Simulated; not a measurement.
Abridged output:

```
Relaxation: its limit of steps is 60 (relax.max_steps)
Pseudopotential: Mo, paw, valence charge 14
Crystal: 1 atoms, lattice volume = 15.543 Å³
Basis set: ecut = 420 eV, 321 PW (Γ), exchange–correlation on 40×40×40 points (8 copies of the dense FFT grid, shifted against one another)
Bands: 11, of which v1, the nominal top of the filled ones, is band 7 counted from 1 (6 counted from 0)
Symmetry: 48 space group operations
k-points: 286 of 9261
Functional: x = pbe(κ = 0.804, μ = 0.2195149727645171), c = pbe(β = 0.06672455060314922)
SCF iter   1: F=—  HF=-4956.019913 eV  |F-HF|=—  |Δ(HF+E_count)|=         —  Δρ=2.85e-3  dr2=5.84e-4  ethr=1.77e-3  ⟨swp⟩=5.0  Hψ=18562  notcnv=0
SCF iter   2: F=—  HF=-4956.019878 eV  |F-HF|=—  |Δ(HF+E_count)|=   3.55e-5  Δρ=1.40e-3  dr2=1.12e-4  ethr=4.17e-6  ⟨swp⟩=2.6  Hψ=6909  notcnv=0
SCF 1 converged in 6 iterations: F = -4956.019891 eV  dr2 = 3.40e-9
relax step   1: F+E_penalty+E_count = -4956.01989076 eV  Δ(F+E_penalty+E_count) = +0.000e0 eV  max|allowed force component| = 0.000e0 eV/Å  Δτ_max = 0.0000 Å  P = +4.202 GPa  Ω = 15.543 Å³  (6 SCF iters, dr2 threshold 1.00e-7 eV, accepted)
[... steps on the carried basis left out ...]
relax step   5: F+E_penalty+E_count = -4956.00929908 eV  Δ(F+E_penalty+E_count) = +8.317e-5 eV  max|allowed force component| = 0.000e0 eV/Å  Δτ_max = 0.0000 Å  P = +9.011 GPa  Ω = 15.284 Å³  stress off target by 1.06e-2 GPa  SCF on the basis re-selected at this cell (its energy is not comparable with the rows above)  (5 SCF iters)
SCF converged after 5 iterations
Free energy (F): -4956.009299 eV
Internal energy: -4956.003593 eV  (E = F + TS)
E sigma→0 (E₀):  -4956.006446 eV
Entropy (-TS):   -0.005706 eV (-5.706 meV/atom)
Fermi energy:    21.699268 eV
--- Forces (eV/Å), atoms counted from 1 ---
  atom   1  Mo    -0.00000000    -0.00000000    -0.00000000
--- Stress (GPa, compression-positive) ---
        9.010575       0.000000      -0.000000
       -0.000000       9.010575       0.000000
        0.000000       0.000000       9.010575
  P = ⅓ Tr σ = 9.0106 GPa (90.106 kbar)
--- Relaxed structure (4 steps of the walk, 3 accepted, 1 SCFs on fresh bases) ---
  cell:  # Å, volume = 15.2844 Å³
    - [-1.563374024931002, 1.563374024931002, 1.563374024931002]
    - [1.563374024931002, -1.563374024931002, 1.563374024931002]
    - [1.563374024931002, 1.563374024931002, -1.563374024931002]
  atoms:
    - { symbol: Mo, position: [0.0, 0.0, 0.0] }
```

Q: What was computed, and what are the main results?

A: Mo in the bcc (W type) structure (space group Im-3m, No. 229), 1 atom in the cell, with plane-wave PAW DFT at the PBE level (420 eV), scalar-relativistic without spin-orbit coupling. The last SCF converged to F = -4956.009299 eV, or -4956.0093 eV per atom, at a pressure of 9.01 GPa. The total energy compares only with runs of the same code, potentials and settings.

No symmetry-breaking start was tried, so stability is untested.

Keys are those of the program.
